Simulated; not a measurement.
Worked sum: energy of configuration A over configuration B

Subject: the energy of configuration A over configuration B. The value is E(A) − E(B).

A: a slab of Al2O3 (corundum, R-3c) cut along (0001), 103 atoms, hexagonal cell of 9.56 Å (79.1 Å²), symmetry P1 within 0.02 Å, 11.7 Å thick under 16 Å of vacuum, in-plane vectors held at the crystal's; planes from bottom to top: H7 | H5O12 | Al8 | O12 | Al4 × 2 | O12 | Al8 | H4O11 | H7O | WHF5 | F, its two faces unlike (dipole correction applied); added, foreign or displaced atoms, above the top plane and below the bottom plane and within the planes: WOF5 bound through O to 1 Al at 2.02 Å; 14 times H bound to 1 O at 0.97 Å; eight times H bound to 1 O at 0.98 Å; H bound to 1 O at 0.96 Å; HF with no bond to the solid, its nearest contact F···Al 4.01 Å; spin state with PBE: run without spin.

B: a slab of Al2O3 (corundum, R-3c) cut along (0001), 103 atoms, hexagonal cell of 9.56 Å (79.1 Å²), symmetry P1 within 0.02 Å, 12.3 Å thick under 16 Å of vacuum, in-plane vectors held at the crystal's; planes from bottom to top: H6 | H6O12 | Al8 | O12 | Al4 × 2 | O12 | Al8 | H5O12 | H7 | F3 | W | F3; added, foreign or displaced atoms, above the top plane and below the bottom plane and within the planes: three times H bound to 1 O at 0.96 Å; 16 times H bound to 1 O at 0.97 Å; five times H bound to 1 O at 0.98 Å; WF6 with no bond to the solid, its nearest contact W···O 3.82 Å; spin state with PBE: run without spin.

Method: PAW, neutral cells at 0 K with nuclei at rest, on structures from PBE+D3(BJ). The program runs with its PAW set soft_1. Larger cells are relaxed from a start prepared with the learned potential CHGNet, on a coarser mesh till forces fall under 0.03 eV/Å, which some starts already meet. Space groups of crystals are read within 0.01 Å. Spin-orbit coupling is left out. No Hubbard U is applied.

Total energies of the cells in eV, at zero smearing width. They compare only within one column; the weights balance every element.

```json
[
 {"cell": "A: Al2O3(0001) slab with 23 H + HF + WOF5", "atoms": "103", "weight": "+1", "PBE+D3(BJ)": "-55862.53365"},
 {"cell": "B: Al2O3(0001) slab with 24 H + WF6", "atoms": "103", "weight": "−1", "PBE+D3(BJ)": "-55862.15439"}
]
```

PBE+D3(BJ): (-55862.53365) − (-55862.15439) = -0.379 eV.
